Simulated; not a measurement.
Start of a relaxation of (Zn,Cd)GeAs2 alloy cell CdZnAs4Ge2 (chalcopyrite start), prepared with a machine-learned potential:

```yaml
crystal:
  lattice:
    - [5.91573, 0.00000, 0.00000]
    - [0.00000, 5.92689, 0.00000]
    - [0.00000, 0.00000, 11.46873]
  atoms:
    - { symbol: Zn, position: [0.00000, 0.00000, 0.00657] }
    - { symbol: Cd, position: [0.50000, 0.50000, 0.49534] }
    - { symbol: Zn, position: [0.00000, 0.50000, 0.24343] }
    - { symbol: Cd, position: [0.50000, 0.00000, 0.75466] }
    - { symbol: Ge, position: [0.00000, 0.00000, 0.49209] }
    - { symbol: Ge, position: [0.50000, 0.50000, 0.00458] }
    - { symbol: Ge, position: [0.50000, 0.00000, 0.24542] }
    - { symbol: Ge, position: [0.00000, 0.50000, 0.75791] }
    - { symbol: As, position: [0.22123, 0.25000, 0.62500] }
    - { symbol: As, position: [0.74771, 0.75000, 0.12500] }
    - { symbol: As, position: [0.75972, 0.26073, 0.88824] }
    - { symbol: As, position: [0.24028, 0.76073, 0.36176] }
    - { symbol: As, position: [0.25229, 0.25000, 0.12500] }
    - { symbol: As, position: [0.77877, 0.75000, 0.62500] }
    - { symbol: As, position: [0.75972, 0.23927, 0.36176] }
    - { symbol: As, position: [0.24028, 0.73927, 0.88824] }
```

Level of theory: PBE (plane waves to 420 eV, PAW). No spin–orbit coupling. Its k-point mesh 4×4×2, Fermi–Dirac width 0.01 eV.

Held fixed: nothing of the cell; free forces relaxed under 0.03 eV/Å.

### Question
What does it relax into, and how much energy is released?

### Answer
The energy falls by 0.065 eV, and the end has space group P222_1, which the start had and the run cannot lower.

```yaml
crystal:
  lattice:
    - [5.90062, 0.00000, 0.00000]
    - [0.00000, 5.89278, 0.00000]
    - [0.00000, 0.00000, 11.45956]
  atoms:
    - { symbol: Zn, position: [0.00000, 0.00000, 0.00470] }
    - { symbol: Cd, position: [0.50000, 0.50000, 0.49641] }
    - { symbol: Zn, position: [0.00000, 0.50000, 0.24530] }
    - { symbol: Cd, position: [0.50000, 0.00000, 0.75359] }
    - { symbol: Ge, position: [0.00000, 0.00000, 0.49605] }
    - { symbol: Ge, position: [0.50000, 0.50000, 0.00329] }
    - { symbol: Ge, position: [0.50000, 0.00000, 0.24671] }
    - { symbol: Ge, position: [0.00000, 0.50000, 0.75395] }
    - { symbol: As, position: [0.22716, 0.25000, 0.62500] }
    - { symbol: As, position: [0.74466, 0.75000, 0.12500] }
    - { symbol: As, position: [0.75890, 0.26291, 0.88352] }
    - { symbol: As, position: [0.24110, 0.76291, 0.36648] }
    - { symbol: As, position: [0.25534, 0.25000, 0.12500] }
    - { symbol: As, position: [0.77284, 0.75000, 0.62500] }
    - { symbol: As, position: [0.75890, 0.23709, 0.36648] }
    - { symbol: As, position: [0.24110, 0.73709, 0.88352] }
```
